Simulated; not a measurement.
Starting structure for the (111) surface of germanium, NH2 on every dangling bond (bottom of the slab: built like the top, H on every dangling bond, free).

```
CELL_PARAMETERS angstrom
      4.07294     0.00000     0.00000
     -2.03647     3.52727     0.00000
      0.00000     0.00000    31.00000
ATOMIC_POSITIONS crystal
  Ge 0.00000 0.00000 0.31116
  Ge 0.33333 0.66667 0.33798
  Ge 0.33333 0.66667 0.41844
  Ge 0.66667 0.33333 0.44525
  Ge 0.66667 0.33333 0.52571
  Ge 0.00000 0.00000 0.55253
  Ge 0.00000 0.00000 0.63299
  Ge 0.33333 0.66667 0.65981
  H  0.00000 0.00000 0.26052
  N  0.33333 0.66667 0.72142
  H  0.53957 0.66667 0.73948
  H  0.12709 0.66667 0.73948
```

Level of theory: PBE (plane waves to 420 eV, PAW).

Model: 12-atom slab, 14.8 Å thick at the start with caps and adatoms, 8x8x1 mesh, Fermi-Dirac 0.025 eV, dipole correction, 2 atoms held, the rest relaxed; start symmetry kept, larger cells not searched; no spin (no spin-polarised run to compare, though such a face may carry moments), no spin-orbit, no U. Held atoms (counted from 1): 4, 5.

### Question
Which atoms move most when this structure relaxes, how far, and what energy is gained?

### Answer
the energy falls by 0.23 eV. It is one candidate, not shown to be the stable structure of the face. Moves over a fifth of the largest (Å, atoms counted from 1):

```csv
atom,Δx,Δy,Δz
H11,-0.03,-0.26,-0.24
H12,0.03,-0.26,-0.24
N10,0.00,0.24,-0.06
Ge8,0.00,0.08,-0.04
H9,0.00,0.00,0.07
```

Path of the relaxation:

```
step  E − E_final (eV)  largest force component (eV/Å)
----  ----------------  ------------------------------
1                0.226                           0.864
2                0.145                           0.889
4                0.061                           0.882
5                0.010                           0.303
6                0.001                           0.033
7                0.000                           0.026
8                0.000                           0.009
```
